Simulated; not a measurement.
Starting geometry of a relaxation of a model of amorphous Si21O42 on 3C silicon carbide (001), as a machine-learned potential (CHGNet) left it. It is a model cell: composition and starting density were chosen by hand.

```
CELL_PARAMETERS angstrom
      8.76000     0.00000     0.00000
      0.00000     8.76000     0.00000
      0.00000     0.00000    22.84127
ATOMIC_POSITIONS crystal
  C  0.12697 0.12975 0.06067
  C  0.37348 0.37858 0.06169
  C  0.12705 0.62992 0.05828
  C  0.37696 0.87848 0.05995
  C  0.62540 0.12496 0.06285
  C  0.87446 0.37664 0.05994
  C  0.62484 0.62609 0.05869
  C  0.87816 0.87787 0.05926
  C  0.12074 0.38035 0.15642
  C  0.37511 0.12693 0.15623
  C  0.12803 0.87713 0.15668
  C  0.37807 0.63024 0.15718
  C  0.62547 0.37885 0.15691
  C  0.87943 0.12679 0.15702
  C  0.62984 0.86915 0.15660
  C  0.87606 0.62668 0.15658
  C  0.13286 0.13128 0.25253
  C  0.36774 0.38209 0.24903
  C  0.12538 0.62665 0.25389
  C  0.38153 0.88018 0.25204
  C  0.62941 0.11771 0.24600
  C  0.86691 0.37921 0.25432
  C  0.63028 0.61953 0.25891
  C  0.88337 0.87164 0.25386
  C  0.11964 0.37028 0.35199
  C  0.43815 0.18287 0.34503
  C  0.15535 0.91151 0.34134
  C  0.36678 0.62489 0.35146
  C  0.54907 0.30424 0.33716
  C  0.87770 0.14331 0.34073
  C  0.62071 0.85674 0.34390
  C  0.90745 0.62912 0.35971
  Si 0.00069 0.25343 0.01527
  Si 0.26599 0.01981 0.01803
  Si 0.01260 0.76474 0.01643
  Si 0.25211 0.50237 0.01437
  Si 0.49804 0.24938 0.01841
  Si 0.74854 0.00328 0.01610
  Si 0.50059 0.75287 0.01409
  Si 0.73493 0.48498 0.01347
  Si 0.00406 0.00354 0.11024
  Si 0.24909 0.25493 0.11134
  Si 0.99889 0.50456 0.10887
  Si 0.25387 0.75418 0.10984
  Si 0.50295 0.99845 0.11195
  Si 0.75084 0.25121 0.11156
  Si 0.50018 0.50279 0.11025
  Si 0.75321 0.74857 0.10857
  Si 0.99867 0.25549 0.20683
  Si 0.25349 0.00272 0.20545
  Si 0.00365 0.75025 0.20475
  Si 0.24731 0.50630 0.20343
  Si 0.49944 0.25189 0.20422
  Si 0.75821 0.99321 0.20399
  Si 0.50879 0.74630 0.20818
  Si 0.74847 0.50426 0.20592
  Si 0.99807 0.01387 0.30085
  Si 0.25205 0.26095 0.30085
  Si 0.99846 0.49653 0.30089
  Si 0.25783 0.75570 0.29885
  Si 0.51853 0.99754 0.29999
  Si 0.73491 0.24284 0.29910
  Si 0.48946 0.49189 0.30281
  Si 0.76641 0.74865 0.30648
  Si 0.94509 0.62371 0.55466
  Si 0.80249 0.56407 0.42758
  Si 0.89997 0.15588 0.70156
  Si 0.85464 0.95397 0.58431
  Si 0.16090 0.80800 0.78989
  Si 0.46593 0.38705 0.62650
  Si 0.91804 0.54928 0.77906
  Si 0.32873 0.98925 0.43652
  Si 0.36073 0.28114 0.74325
  Si 0.05950 0.86231 0.91010
  Si 0.63196 0.14817 0.80983
  Si 0.42794 0.95587 0.73537
  Si 0.60312 0.04364 0.62653
  Si 0.97238 0.08807 0.81652
  Si 0.23484 0.46218 0.52762
  Si 0.20615 0.53283 0.39040
  Si 0.05875 0.33642 0.82080
  Si 0.51676 0.73704 0.39217
  Si 0.96022 0.26351 0.39293
  Si 0.78179 0.47428 0.65848
  Si 0.10302 0.14179 0.51059
  O  0.79395 0.29715 0.67869
  O  0.32201 0.81021 0.75351
  O  0.03034 0.16558 0.44752
  O  0.86656 0.63317 0.49097
  O  0.80462 0.10323 0.76907
  O  0.61393 0.36295 0.98050
  O  0.06345 0.96369 0.77447
  O  0.94976 0.98804 0.87894
  O  0.91478 0.78328 0.59042
  O  0.39151 0.45225 0.56647
  O  0.38087 0.13363 0.98041
  O  0.17383 0.92915 0.39808
  O  0.54645 0.98250 0.78862
  O  0.12959 0.60108 0.55282
  O  0.18545 0.80341 0.86207
  O  0.62190 0.60817 0.42773
  O  0.14911 0.30077 0.54185
  O  0.43502 0.84089 0.44543
  O  0.62686 0.87773 0.98236
  O  0.97839 0.06123 0.55390
  O  0.07082 0.65948 0.76909
  O  0.53789 0.27684 0.76695
  O  0.51251 0.93039 0.67085
  O  0.84062 0.57918 0.71171
  O  0.87460 0.49189 0.59699
  O  0.96400 0.72868 0.94594
  O  0.31879 0.10418 0.72474
  O  0.12458 0.37891 0.98221
  O  0.37404 0.62950 0.98135
  O  0.25410 0.03327 0.50039
  O  0.60191 0.50500 0.64370
  O  0.67134 0.96902 0.56527
  O  0.34930 0.38144 0.68224
  O  0.23775 0.33965 0.79058
  O  0.84277 0.38197 0.42843
  O  0.87550 0.12695 0.98409
  O  0.40104 0.14102 0.40483
  O  0.05209 0.66041 0.39029
  O  0.79864 0.02605 0.65269
  O  0.15296 0.91473 0.97103
  O  0.26006 0.49060 0.45811
  O  0.53120 0.21022 0.61714
```

All values below come from PBE, scalar-relativistic without spin-orbit coupling (plane waves to 420 eV, PAW). Sampling: a 2×2×1 Γ-centred mesh; Fermi-Dirac width 0.05 eV; no spin polarisation. The cell may change along c alone.

Cut-offs for bonds: C-C 1.78 Å, C-Si 2.19 Å, C-O 1.70 Å, Si-Si 2.60 Å, Si-O 2.14 Å, O-O 1.58 Å. Two cations that share two anions don't count as bonded, nor two that share one unless they lie closer than C-C 1.63 Å, C-Si 2.00 Å, Si-Si 2.38 Å.

Task: What does the relaxation do?

Result: The energy falls by 36 meV/atom in 25 steps, and the largest force component goes from 2.05 to 0.029 eV/Å. Self-consistency was reached. The volume changes by -0.4 %, to 1745.5 Å³ (the energy change holds a step of up to some meV/atom where a fresh plane-wave basis is taken at the new cell). Stress components of up to 1.6 GPa stay. Mean coordination at one set of cut-offs (metal atoms count anions alone where O, N, F or Cl are present; crystal and film together): C 3.88 to 3.91, Si 3.91 to 3.91, O 2.07 to 2.05. A later run seeded with moments kept them and lay lower, so this end isn't the lowest state found.

Task: Which 12 atoms move most, and how (Å, apart from the cell's own change and a common shift)?

Result: 
```json
[
 {"atom": "Si71", "dx": "0.92", "dy": "-0.45", "dz": "-0.81"},
 {"atom": "Si35", "dx": "-0.61", "dy": "-0.53", "dz": "-0.10"},
 {"atom": "O106", "dx": "0.55", "dy": "-0.13", "dz": "-0.42"},
 {"atom": "O123", "dx": "-0.21", "dy": "0.59", "dz": "-0.25"},
 {"atom": "C27", "dx": "-0.43", "dy": "-0.47", "dz": "0.17"},
 {"atom": "O125", "dx": "0.39", "dy": "0.29", "dz": "-0.45"},
 {"atom": "O119", "dx": "0.44", "dy": "0.21", "dz": "0.38"},
 {"atom": "O90", "dx": "0.50", "dy": "0.19", "dz": "-0.10"},
 {"atom": "O98", "dx": "0.49", "dy": "0.11", "dz": "-0.14"},
 {"atom": "O112", "dx": "0.23", "dy": "0.11", "dz": "0.42"},
 {"atom": "Si78", "dx": "0.40", "dy": "-0.06", "dz": "-0.24"},
 {"atom": "O87", "dx": "0.41", "dy": "0.05", "dz": "0.17"}
]
```
